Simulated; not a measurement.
```
CELL_PARAMETERS angstrom
     -5.92920     5.92525     5.92705
      5.92553    -5.92373     5.92186
      5.92707     5.92159    -5.92553
ATOMIC_POSITIONS crystal
  Ga 0.99998 0.25361 0.74575
  Al 0.00464 0.49865 0.50711
  In 0.00844 0.75488 0.25484
  Al 0.24864 0.99950 0.74660
  In 0.00400 0.00214 0.00235
  Al 0.25022 0.25162 0.50297
  Ga 0.24695 0.50301 0.25146
  In 0.49201 0.74586 0.74653
  Ga 0.24599 0.74490 0.99714
  Al 0.49881 0.00095 0.49652
  In 0.49936 0.24545 0.25394
  Al 0.75270 0.49267 0.74418
  In 0.49198 0.49793 0.99322
  In 0.75198 0.75407 0.50206
  Al 0.75144 0.00510 0.25766
  In 0.75169 0.24956 0.99735
  As 0.23422 0.49778 0.99820
  As 0.23621 0.75054 0.75069
  As 0.26589 0.01621 0.51320
  As 0.48800 0.23794 0.99020
  As 0.25193 0.26458 0.26585
  As 0.50325 0.48782 0.73547
  As 0.48878 0.75349 0.48981
  As 0.74810 0.99684 0.01221
  As 0.49626 0.98344 0.24753
  As 0.74945 0.24468 0.73414
  As 0.76405 0.50031 0.50921
  As 0.99810 0.73606 0.98732
  As 0.75053 0.76084 0.24718
  As 0.01382 0.01708 0.75164
  As 0.00356 0.25174 0.50163
  As 0.00904 0.50076 0.26604
```

The mixing enthalpy is taken against the end members in the zinc blende type, relaxed in the same cell and mesh.

These are PBE (plane waves to 420 eV, PAW) values and carry that method's errors. Scalar-relativistic, without spin–orbit coupling; PBE gaps are too small against experiment. Its k-point mesh 3×3×3, Fermi–Dirac width 0.01 eV.

Task: Give the composition and order of this alloy cell, and its volume, bond lengths, mixing enthalpy and gap.

Result: A 32-atom cell of (Al,Ga,In)As started in the zinc blende structure, site fractions Al 0.375, Ga 0.188, In 0.438, short-range order -0.09 among the nearest mixed sites of the first mixed sublattice (0 is random, a negative value favours unlike neighbours), space group P1 at the end.
| Property | Result |
|---|---|
| volume per atom | 26.00 Å³ |
| As–In bonds (within 1.22 times the sum of covalent radii) | 2.653 Å on average, from 2.635 to 2.677 (28) |
| Al–As bonds (within 1.22 times the sum of covalent radii) | 2.499 Å on average, from 2.467 to 2.541 (24) |
| As–Ga bonds (within 1.22 times the sum of covalent radii) | 2.508 Å on average, from 2.483 to 2.540 (12) |
| mixing enthalpy per site of the mixed sublattice | 30 meV |
| departure of the mean lattice parameter from Vegard's line | -0.2 % |
| PBE gap over the mesh and listed points off it | 0.37 eV |
